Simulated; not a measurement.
## Li interstitial (metastable polar orthorhombic ZrO2 host)

All values below come from PBE, PAW (plane waves to 420 eV). Cell: 96 sites, 2×2×2 repeats of a cell of 12 atoms; final energies on a 2×2×2 shifted mesh. Site at the start: void with 3O nearest. Energies of charged states are corrected for periodic images (point charge plus alignment at distant sites). Dielectric constants: PBE linear response of the host. Finite-size and sampling errors can reach tenths of an eV here.  Spin–orbit coupling is left out. Each state is the lowest found from its start.

Formation energies E_f are given with the Fermi level at the valence-band maximum. Chemical conditions: O-rich (Δμ(Li) = -2.82 eV, bounded by Li2O2 (P6_3/mmc); only phases computed here count, gases as isolated molecules at 0 K); Zr-rich (Δμ(Li) = -0.21 eV, bounded by Li2O (Fm-3m); only phases computed here count, gases as isolated molecules at 0 K). Reference phases: Li: bcc Li.

The name describes the start; the neighbours show where the atoms ended.

Charges with a result: +1, 0. Others weren't obtained, and one of them could lie lower, also by skipping a charge.

| charge | moment (μB) | point group | largest move off a lattice site (Å) | neighbours of the last Li atom of the defect at the end (Å) | image correction with alignment (eV) | E_f, O-rich (eV) | E_f, Zr-rich (eV) |
|---|---|---|---|---|---|---|---|
| +1 | not spin-polarised | C1 | 0.21 | O 1.78, O 1.95, O 1.96, O 2.03, O 2.11, Zr 2.46 | 0.10 | 0.46 | -2.14 |
| 0 | 1.0 | C1 | 0.32 | O 1.79, O 1.92, O 1.93, O 1.96, O 2.18, Zr 2.45, Zr 2.59 | 0.00 | 4.17 | 1.57 |

Point groups are those of the whole cell at tolerances of 0.03 and 0.1 Å ("near" where only the looser one holds); none is given for unsettled states.

No other site or start that was run ended lower by more than 0.1 eV.

Transition levels above the valence-band maximum: ε(+1/0) = 3.71 eV. The host's PBE gap is 3.85 eV, so this level lies within the finite-size and sampling errors of the conduction-band edge. It doesn't show that the neutral defect binds its electron, which may sit in the conduction band as at a shallow donor.

Flagged in the runs: a host whose relaxation on this sampling wasn't shown to rest.
